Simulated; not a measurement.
A dielectric-response calculation of LaH3 (I4/mmm, 4 atoms in the cell) with the program.

Computed with LDA (PW92), default PAW files made with PBE (plane waves).

```
LaH3
1.0
   -1.86769     1.86769     3.04058
    1.86769    -1.86769     3.04058
    1.86769     1.86769    -3.04058
La H
1 3
Direct
  0.00000   0.00000   0.00000
  0.75000   0.25000   0.50000
  0.25000   0.75000   0.50000
  0.50000   0.50000   0.00000
```

Reference input (self-consistent single point, DFT, LDA (PW92), plane waves, default PAW files made with PBE): basis.ecutwfc = 420 eV; kpoints.mp_grid.grid = 9 9 9; hamiltonian.xc = lda; hamiltonian.pseudopotentials = {kind: paw} (the program's default PAW files); scf.occupations.method = fermi_dirac; scf.occupations.width = 0.02 eV. This run's input differs from it in these lines:

Input:
```diff
@@ -12,3 +12,3 @@
 basis:
-  ecutwfc: 420.0 eV
+  ecutwfc: 250.0 eV
 kpoints:
@@ -19,7 +19,4 @@
 scf:
-  occupations: { method: fermi_dirac, width: 0.02 eV }
-output:
-  forces: true
-  eigenvalues: true
-  stress: true
+  occupations: { method: fixed }
+dielectric: {}
```

The program printed (abridged):

```
SCF iter   1: F=—  HF=-6125.131861 eV  |F-HF|=—  |Δ(HF+E_count)|=         —  Δρ=1.63e-2  dr2=6.59e-2  ethr=1.77e-3  ⟨swp⟩=3.0  Hψ=10341  notcnv=0  defer=256
all-band conjugate gradients solve this SCF's bands
preconditioner: auto → none
SCF iter   2: F=—  HF=-6125.113450 eV  |F-HF|=—  |Δ(HF+E_count)|=   1.84e-2  Δρ=5.30e-3  dr2=4.38e-3  ethr=4.71e-4  ⟨swp⟩=2.2  Hψ=4926  notcnv=0  defer=349
SCF iter   3: F=—  HF=-6125.112686 eV  |F-HF|=—  |Δ(HF+E_count)|=   7.64e-4  Δρ=2.14e-3  dr2=5.63e-4  ethr=3.13e-5  ⟨swp⟩=2.1  Hψ=4128  notcnv=0  defer=383
SCF iter   4: F=—  HF=-6125.112689 eV  |F-HF|=—  |Δ(HF+E_count)|=   3.47e-6  Δρ=3.74e-4  dr2=1.27e-5  ethr=4.02e-6  ⟨swp⟩=2.0  Hψ=3173  notcnv=0  defer=407
SCF iter   5: F=—  HF=-6125.112695 eV  |F-HF|=—  |Δ(HF+E_count)|=   5.55e-6  Δρ=2.55e-5  dr2=1.80e-7  ethr=9.08e-8  ⟨swp⟩=1.2  Hψ=2411  notcnv=0  defer=8
SCF iter   6: F=—  HF=-6125.112695 eV  |F-HF|=—  |Δ(HF+E_count)|=   3.81e-7  Δρ=5.13e-6  dr2=3.62e-9  ethr=1.29e-9  ⟨swp⟩=2.0  Hψ=3614  notcnv=0  defer=4
SCF iter   7: F=-6125.112695 eV  HF=-6125.112695 eV  |F-HF|=0.00e0  |Δ(HF+E_count)|=   1.23e-9  Δρ=4.11e-7  dr2=2.38e-11  ethr=1.00e-12  ⟨swp⟩=3.2  Hψ=8749  notcnv=0
SCF 1 converged in 7 iterations: F = -6125.112695 eV  dr2 = 2.38e-11
DFPT response loops at Γ: preconditioner auto → none (the input reference at scf.mixing.eps_inf says where Resta's filter doesn't serve); β = 0.50 …
── the response to a field inside a basis, on 10×10×10 k-points: an SCF that follows is theirs, and a resumed run solves both again ──
Crystal: 4 atoms, lattice volume = 42.425 Å³
Bands: 8, of which v1, the nominal top of the filled ones, is band 7 counted from 1 (6 counted from 0)
k-points: 99 of 1000
Initial density: handed on by an earlier stage of this run
Initial wavefunctions: pseudopotential atomic-orbital guess (no wavefunctions were taken with the density)
Eigensolver: Dense (99 Hₖ)
   [... lines left out ...]
Free energy (F): -6125.112695 eV
Fermi energy:    9.993295 eV
   [... lines left out ...]
         0.00000   -0.00000   -1.62847
    site 3:
        -1.73187   -0.00000   -0.00000
        -0.00000   -1.73187    0.00000
         0.00000   -0.00000   -1.26997
  Z* charge neutrality: 8.611e-3 e pre-enforcement
  solved inside a basis spanned on kpoints, on 10×10×10 k-points, its susceptibility summed on 14×14×16 …
```

The ground state converged in 7 iterations, and a second SCF, on the k-points of the response, in 5.

Summary of the result:
| Item | Result |
|---|---|
| Free energy E − TS (on the zero of these files) | -6125.1127 eV |
| Top of the valence band (on the code's own zero) | 9.99 eV |
| Gap on the k-point mesh | 0.25 eV |
| ε∞ at this k-point mesh, which may be far from converged in small-gap cells (xx, yy, zz) | 10.4, 10.4, 12.7 |
| Born charges at this mesh (mean of the diagonal, e) | La 4.18, H -1.30, H -1.30, H -1.58 |

The known LaH3 is cubic; this cell is a tetragonally distorted variant of it. The starting cell comes from a database of computed structures (which also holds hypothetical and non-ambient phases and stackings), without a prior relaxation at this level. Its lattice was rescaled by up to half a per cent. The cutoff lies below the one recommended for these files.

Cost on one core of a shared machine: roughly 80 s.
